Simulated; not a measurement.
Start of a relaxation of corundum strained to diamond (strained as in a stack):

```yaml
crystal:
  lattice:
    - [5.05093, 0.00000, 0.00000]
    - [-2.52547, 4.37424, 0.00000]
    - [0.00000, 0.00000, 12.79461]
  atoms:
    - { symbol: Al, position: [0.00000, 0.00000, 0.35213] }
    - { symbol: Al, position: [0.66667, 0.33333, 0.18547] }
    - { symbol: Al, position: [0.33333, 0.66667, 0.31453] }
    - { symbol: Al, position: [0.66667, 0.33333, 0.48120] }
    - { symbol: O, position: [0.69380, 0.00000, 0.25000] }
    - { symbol: O, position: [0.30620, 0.30620, 0.25000] }
    - { symbol: O, position: [0.63953, 0.66667, 0.41667] }
    - { symbol: O, position: [0.33333, 0.97286, 0.41667] }
    - { symbol: O, position: [0.02714, 0.36047, 0.41667] }
    - { symbol: O, position: [0.00000, 0.69381, 0.25000] }
    - { symbol: Al, position: [0.66667, 0.33333, 0.68547] }
    - { symbol: Al, position: [0.33333, 0.66667, 0.51880] }
    - { symbol: Al, position: [0.00000, 0.00000, 0.64787] }
    - { symbol: Al, position: [0.33333, 0.66667, 0.81453] }
    - { symbol: O, position: [0.36047, 0.33333, 0.58333] }
    - { symbol: O, position: [0.97286, 0.63953, 0.58333] }
    - { symbol: O, position: [0.30619, 0.00000, 0.75000] }
    - { symbol: O, position: [0.00000, 0.30620, 0.75000] }
    - { symbol: O, position: [0.69380, 0.69381, 0.75000] }
    - { symbol: O, position: [0.66667, 0.02714, 0.58333] }
    - { symbol: Al, position: [0.33333, 0.66667, 0.01880] }
    - { symbol: Al, position: [0.00000, 0.00000, 0.85213] }
    - { symbol: Al, position: [0.66667, 0.33333, 0.98120] }
    - { symbol: Al, position: [0.00000, 0.00000, 0.14787] }
    - { symbol: O, position: [0.02714, 0.66667, 0.91667] }
    - { symbol: O, position: [0.63953, 0.97286, 0.91667] }
    - { symbol: O, position: [0.97286, 0.33333, 0.08333] }
    - { symbol: O, position: [0.66667, 0.63953, 0.08333] }
    - { symbol: O, position: [0.36047, 0.02714, 0.08333] }
    - { symbol: O, position: [0.33333, 0.36047, 0.91667] }
```

Level of theory: PBE (plane waves to 420 eV, PAW). No spin–orbit coupling. Its k-point mesh 6×6×2, Fermi–Dirac width 0.01 eV.

Held fixed: cell quantities a, b, gamma; free forces relaxed under 0.02 eV/Å.

Problem. What does it relax into, and how much energy is released?

Solution. The energy falls by 0.115 eV, and the end has space group R-3c, which the start had and the run cannot lower.

```yaml
crystal:
  lattice:
    - [5.05093, 0.00000, 0.00000]
    - [-2.52547, 4.37424, 0.00000]
    - [0.00000, 0.00000, 12.82959]
  atoms:
    - { symbol: Al, position: [0.00000, 0.00000, 0.35435] }
    - { symbol: Al, position: [0.66667, 0.33333, 0.18768] }
    - { symbol: Al, position: [0.33333, 0.66667, 0.31232] }
    - { symbol: Al, position: [0.66667, 0.33333, 0.47898] }
    - { symbol: O, position: [0.69651, 0.00000, 0.25000] }
    - { symbol: O, position: [0.30349, 0.30349, 0.25000] }
    - { symbol: O, position: [0.63683, 0.66667, 0.41667] }
    - { symbol: O, position: [0.33333, 0.97016, 0.41667] }
    - { symbol: O, position: [0.02984, 0.36317, 0.41667] }
    - { symbol: O, position: [0.00000, 0.69651, 0.25000] }
    - { symbol: Al, position: [0.66667, 0.33333, 0.68768] }
    - { symbol: Al, position: [0.33333, 0.66667, 0.52102] }
    - { symbol: Al, position: [0.00000, 0.00000, 0.64565] }
    - { symbol: Al, position: [0.33333, 0.66667, 0.81232] }
    - { symbol: O, position: [0.36317, 0.33333, 0.58333] }
    - { symbol: O, position: [0.97016, 0.63683, 0.58333] }
    - { symbol: O, position: [0.30349, 0.00000, 0.75000] }
    - { symbol: O, position: [0.00000, 0.30349, 0.75000] }
    - { symbol: O, position: [0.69651, 0.69651, 0.75000] }
    - { symbol: O, position: [0.66667, 0.02984, 0.58333] }
    - { symbol: Al, position: [0.33333, 0.66667, 0.02102] }
    - { symbol: Al, position: [0.00000, 0.00000, 0.85435] }
    - { symbol: Al, position: [0.66667, 0.33333, 0.97898] }
    - { symbol: Al, position: [0.00000, 0.00000, 0.14565] }
    - { symbol: O, position: [0.02984, 0.66667, 0.91667] }
    - { symbol: O, position: [0.63683, 0.97016, 0.91667] }
    - { symbol: O, position: [0.97016, 0.33333, 0.08333] }
    - { symbol: O, position: [0.66667, 0.63683, 0.08333] }
    - { symbol: O, position: [0.36317, 0.02984, 0.08333] }
    - { symbol: O, position: [0.33333, 0.36317, 0.91667] }
```
